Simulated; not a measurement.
AlN, response to strain

Consider AlN in the zinc blende structure (space group F-43m, No. 216; a = 4.3698 Å). Axes: x, y, z lie along the cube axes.

Strains are applied to the cell and any free atomic positions relax; under biaxial strain the out-of-plane vector relaxes too.

Calculations: r2SCAN (PAW, no SOC).

Notes on the quantities. energy relative to the base: free energy F; in-plane stress: mean in-plane stress (compression positive).

```tsv
case	energy relative to the base	out-of-plane strain	band gap	in-plane stress
base	0 meV/atom	–	3.94 eV	–
biaxial strain −2.50 %, plane normal [111], relaxed out of plane	+23 meV/atom	+0.86 %	3.84 eV	+14.4 GPa
biaxial strain −2.08 %, plane normal [111], relaxed out of plane	+15 meV/atom	+0.71 %	3.86 eV	+11.8 GPa
biaxial strain −1.67 %, plane normal [111], relaxed out of plane	+9.9 meV/atom	+0.57 %	3.88 eV	+9.3 GPa
biaxial strain −1.25 %, plane normal [111], relaxed out of plane	?	?	?	?
biaxial strain −0.83 %, plane normal [111], relaxed out of plane	+2.4 meV/atom	+0.28 %	3.92 eV	+4.5 GPa
biaxial strain −0.42 %, plane normal [111], relaxed out of plane	+0.6 meV/atom	+0.14 %	3.93 eV	+2.2 GPa
```

Problem. Complete the table.

Solution. 
- biaxial strain −1.25 %, plane normal [111], relaxed out of plane, energy relative to the base: +5.5 meV/atom
- biaxial strain −1.25 %, plane normal [111], relaxed out of plane, out-of-plane strain: +0.43 %
- biaxial strain −1.25 %, plane normal [111], relaxed out of plane, band gap: 3.90 eV
- biaxial strain −1.25 %, plane normal [111], relaxed out of plane, in-plane stress: +6.9 GPa

Whether these cells are dynamically stable was not tested. This is not the structure that AlN has at room temperature and ambient pressure.
